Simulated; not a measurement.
The slab is alpha-Al2O3(0001), fully hydroxylated, (sqrt3 x sqrt3)R30 cell, 3 oxygen layers, lowest OH layer fixed; cell 8.3 x 8.3 Å at 120°; about 4 Å thick over the host's atoms, 18 atoms held. All values below come from PBE-D3(BJ) (plane waves to 420 eV, PAW). k mesh 1 x 1 x 1. The slab states were run without spin polarisation. A thicker slab, a larger cell or a denser mesh can move such energies by a tenth of an eV or more. Energies are static: no zero-point or thermal part. Each state was relaxed from one prepared geometry.

One TMB a cell is brought to alpha-Al2O3(0001). Relaxed result near the molecule:

```
atom     x (Å)  y (Å)   z (Å)
------  ------  -----  ------
O(1)    -1.683  2.818   6.186
O(3)    -3.907  4.169   6.164
O(6)    -1.589  5.381   6.234
O(7)    -4.013  1.296   6.185
O(8)    -6.530  2.794   6.247
H(48)   -6.183  4.906   7.032
H(49)   -0.705  2.784   6.190
H(51)   -3.583  4.411   7.042
H(52)   -5.897  0.201   7.025
H(53)   -1.337  0.443   7.076
H(54)   -1.443  4.768   6.972
H(55)   -4.456  2.165   6.205
H(56)   -7.132  2.850   7.004
B(a0)   -3.793  3.153   9.510
C(a1)   -2.450  2.348   9.490
H(a2)   -2.524  1.301   9.814
H(a3)   -2.149  2.346   8.423
H(a4)   -1.624  2.843  10.024
C(a5)   -3.750  4.730   9.484
H(a6)   -2.825  5.177   9.090
H(a7)   -4.611  5.226   9.014
H(a8)   -3.788  5.034  10.547
C(a9)   -5.175  2.408   9.477
H(a10)  -5.310  2.129   8.415
H(a11)  -5.191  1.465  10.039
H(a12)  -6.043  3.019   9.761
```

Question: What is the adsorption energy against the free TMB and the slab before, and how much of it is dispersion?

Answer: -0.43 eV (negative: bound); the D3 term gives -0.45 eV of it. Its closest contacts to the rest of the cell: H(a6)...H(51) 2.31 Å, H(a3)...O(1) 2.33 Å, H(a7)...H(51) 2.37 Å.

Here TMB is trimethylboron.
